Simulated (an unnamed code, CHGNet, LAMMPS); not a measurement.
L1₀ (CuAu-type) CoPt, lattice parameter a

Reference value: 2.694 Å (measured, temperature not stated, no zero-point or thermal correction, P4/mmm two-atom cell, a_fct/√2; as tabulated in Karoui et al. (2013), arXiv:1204.5845).

```csv
level (code),value (Å),difference (%)
Lennard-Jones jacobson2022 (LAMMPS),2.734,+1.48
CHGNet-r²SCAN,2.716,+0.82
LDA (unnamed code),2.638,-2.08
PBE (unnamed code),2.694,0.00
rVV10 (unnamed code),2.721,+1.00
r²SCAN (unnamed code),2.675,-0.71
r²SCAN-D4 (unnamed code),2.671,-0.85
```

Leaving aside Lennard-Jones jacobson2022 (doubt noted below): The reference's temperature isn't stated, so close values are not ranked against it. Off by more than 1.25 %, or 1.75 % on the side where a correction would as a rule narrow the miss (bounds picked here): LDA (-2.08 %).

The measured value isn't corrected to a static lattice, so vibrations enter the comparison. Spin-polarised runs: LDA (parallel moments), PBE (parallel moments), rVV10 (parallel moments), r²SCAN (parallel moments), r²SCAN-D4 (parallel moments). Density-functional levels without +SOC have no spin–orbit coupling. Lennard-Jones jacobson2022: the pair parameters belong to the elements and are mixed by rule. Lennard-Jones jacobson2022: symmetry was kept in the relaxation, so whether this potential holds the L1₀ lattice against lower-symmetry distortions wasn't tested. Cutoffs and smearing widths differ between the density-functional levels. The unnamed code's density-functional and Hartree–Fock values are scalar-relativistic unless marked +SOC, with PAW data made under PBE.

Empirical potentials (Lennard-Jones jacobson2022) are fitted to chosen data: where that held the value shown, agreement is built in, and what lay outside the fit can be far off. Machine-learned potentials (CHGNet-r²SCAN) are trained on DFT data: a solid inside that data is no test of them.

Differences are worked out from the printed values.

The unnamed code is a first-principles code.
